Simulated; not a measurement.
**NaCl: band gap against strain**

NaCl (rock salt, Fm-3m, 23.095 Å³/atom at rest) under an equal strain ε in the (001) plane with the normal axis free, as in a coherent film. PBE in a plane-wave DFT program (PAW, default set), 420 eV, 10×10×10 Γ-centred mesh, Fermi-Dirac smearing 0.05 eV; ions are relaxed within the symmetry of each cell. Gaps are the smallest over the k-mesh and a band path, without spin-orbit coupling; in all rows the valence edge lies at Γ and the conduction edge at Γ.

Here s stands for strain and Eg for gap.

```
strain (%)  gap (eV)
----------  --------
-3.00              ?
-1.50          5.070
-1.00          5.045
-0.50          5.020
0.00           4.996
```

### Question
Fit Eg against s with a straight line, and predict the withheld value at s = -3.00.

### Answer
Means: s -0.75000, Eg 5.0328. About the means, the sum of products is -0.061750 and the sum of squares of s is 1.2500; the slope is their ratio. Least squares gives Eg = 4.9957 - 0.04940·s. Residuals (row less fit): 0.0002, -0.0001, -0.0004, 0.0003; standard error 0.0004 (degrees of freedom: 2). Over these rows the gap moves by -4.9 ± 0.03 eV per unit strain. At the withheld row, Eg = 4.9957 - 0.04940 × (-3.0) = 5.1439 eV. The calculation gives 5.150 eV, 0.0061 eV above the prediction (4.0 % of the range of Eg in the table). The row lies outside the fitted rows, so this is an extrapolation. The fitted rows scatter only by rounding.

One order more, fitted to all 7 runs of the series, follows each within 0.001, so the miss is the next term of a smooth law. Rows are the converged runs of the series near zero and its far end; series whose fitted rows scatter by over a few per cent of the range, as at a crossing or softening among them, aren't shown in this form. Most that stay on the fit to the last digits aren't either.
